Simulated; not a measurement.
# Bi2Se3: response to strain

The parent structure is Bi$_{2}$Se$_{3}$ in the Bi2Te3 type structure (space group R-3m, No. 166; a = 4.145 Å, c = 29.266 Å (hexagonal axes)). Axes: x lies along a and z along c of the hexagonal cell.

Strains are applied to the cell and any free atomic positions relax; under biaxial strain the out-of-plane vector relaxes too.

Computed with r2SCAN+rVV10, scalar-relativistic without spin-orbit coupling.

| case | shortest interatomic distance | hole mass | largest internal atomic displacement | band gap |
|---|---|---|---|---|
| base | 2.853 Å | 0.38 mₑ along c, 0.24 mₑ across (at Γ) | – | 0.60 eV |
| biaxial strain −1.95 %, plane normal [001], relaxed out of plane | ___ | ___ | – | ___ |
| isotropic strain +1.55 % | 2.870 Å | 0.66 mₑ along c, 0.45 mₑ across (at Γ) | 0.089 Å | 0.68 eV |
| uniaxial strain ε_yy = +0.66 % | 2.855 Å | 0.25 mₑ along x, 0.26 mₑ along y, 0.41 mₑ along z (at Γ) | 0.012 Å | 0.59 eV |
| uniaxial strain ε_zz = −1.00 % | 2.851 Å | 0.34 mₑ along z, 0.20 mₑ across (at Γ) | 0.025 Å | 0.53 eV |
| uniaxial strain ε_zz = +2.75 % | 2.856 Å | 0.48 mₑ (at Γ) | 0.076 Å | 0.77 eV |
| tensor shear ε_xz = −0.93 % | 2.849 Å | – | 0.049 Å | 0.59 eV |

Q: What belongs in the blanks?

A: 
- biaxial strain −1.95 %, plane normal [001], relaxed out of plane, shortest interatomic distance: 2.837 Å
- biaxial strain −1.95 %, plane normal [001], relaxed out of plane, hole mass: 0.31 mₑ out of plane, 0.28 mₑ in plane (at Γ)
- biaxial strain −1.95 %, plane normal [001], relaxed out of plane, band gap: 0.74 eV

Spin-orbit coupling, missing from these runs, inverts the band edges at Γ in real Bi2Se3, a topological insulator. The gaps and masses here, and their trends with strain, belong to the uninverted scalar-relativistic bands and don't carry over to the real material. Masses are band curvatures over ±0.01 Å⁻¹ around the edge. Stability against distortions was not tested.
